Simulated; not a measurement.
**Ti, response to strain**

The parent structure is Ti in the hcp (Mg type) structure (space group P6_3/mmc, No. 194; relaxed with 0.1 eV smearing).

```yaml
crystal:
  lattice:
    - [2.93978, 0.00000, 0.00000]
    - [-1.46989, 2.54592, 0.00000]
    - [0.00000, 0.00000, 4.65400]
  atoms:
    - { symbol: Ti, position: [0.66667, 0.33333, 0.75000] }
    - { symbol: Ti, position: [0.33333, 0.66667, 0.25000] }
```

Cartesian axes are those of the cell as printed.

Strains are applied to the cell and any free atomic positions relax; under biaxial strain the out-of-plane vector relaxes too.

Calculations: PBE, without spin-orbit coupling.

Candidates:
(a) biaxial strain +3.00 %, plane normal [001], relaxed out of plane
(b) biaxial strain −2.00 %, plane normal [001], relaxed out of plane
(c) biaxial strain −3.00 %, plane normal [001], relaxed out of plane
(d) biaxial strain +2.00 %, plane normal [001], relaxed out of plane
(e) biaxial strain +1.00 %, plane normal [001], relaxed out of plane

Notes on the quantities. in-plane stress: mean in-plane stress (compression positive).

Problem. Order them by in-plane stress, highest first.

Solution. (c) biaxial strain −3.00 %, plane normal [001], relaxed out of plane (+6.2 GPa), (b) biaxial strain −2.00 %, plane normal [001], relaxed out of plane (+4.1 GPa), (e) biaxial strain +1.00 %, plane normal [001], relaxed out of plane (-1.9 GPa), (d) biaxial strain +2.00 %, plane normal [001], relaxed out of plane (-3.7 GPa), (a) biaxial strain +3.00 %, plane normal [001], relaxed out of plane (-5.3 GPa)

Whether these cells are dynamically stable was not tested. The final runs are not spin-polarised.
